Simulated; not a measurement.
Take a 10-atom supercell of LiNbO3 (space group R3c, No. 161; a = 5.190 Å, c = 14.016 Å (hexagonal axes)) at its relaxed geometry as the base.

(Cell as relaxed with PBE.)

Levels (PAW, earlier PAW set): PBE (420 eV, without spin-orbit coupling); r2SCAN (500 eV, spin-orbit coupling left out).

Each level relaxes its own structure.

One thing is altered: a neutral Cu on a Nb site, atoms relaxed at fixed cell, starting from a slightly rattled geometry. The PBE run lost its starting moments; the r2SCAN run ended with local moments, about 0.6 μB on Cu, that cancel over the cell.

| quantity | PBE | r2SCAN |
|---|---|---|
| pressure | -7.6 GPa | [?] |
| largest displacement of a host atom from its site in the perfect cell | 0.09 Å | [?] |

Task: Predict the r2SCAN column.

Result: 
- pressure, r2SCAN: -7.3 GPa
- largest displacement of a host atom from its site in the perfect cell, r2SCAN: 0.13 Å

PBE's pressure lies 0.35 GPa below r2SCAN's; PBE's largest displacement of a host atom from its site in the perfect cell lies 0.035 Å below r2SCAN's. The two runs are in different magnetic states, so the differences are not those of the functional alone. Neither level is exact; r2SCAN is the comparison here, not a measurement.

The cell is small, so the values are those of an ordered compound at a high defect concentration; dilute-limit values will differ. No Hubbard U is applied and the magnetic state is each run's own (Li2NbCuO6 without a net moment); other magnetic states, such as one with a net moment, may lie lower and can change both quantities.
